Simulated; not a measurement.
## OsO4 (I-42m, No. 121, 5 atoms in the cell; start mp-551905)

The numbers are results of PBE0-D3(BJ) (PAW), not measurements.

Cell: relaxed with PBE-D3(BJ): a = b = 4.5763 Å, c = 8.1533 Å, α = β = γ = 90.00°.

lattice energy: 57 kJ/mol

Spin–orbit coupling is not included.

The computed numbers hold no vibrational or temperature effects.

Cost on a shared machine: very roughly 2.3 core-minutes.

A start named mp-… is a Materials Project structure, which need not be a measured phase.
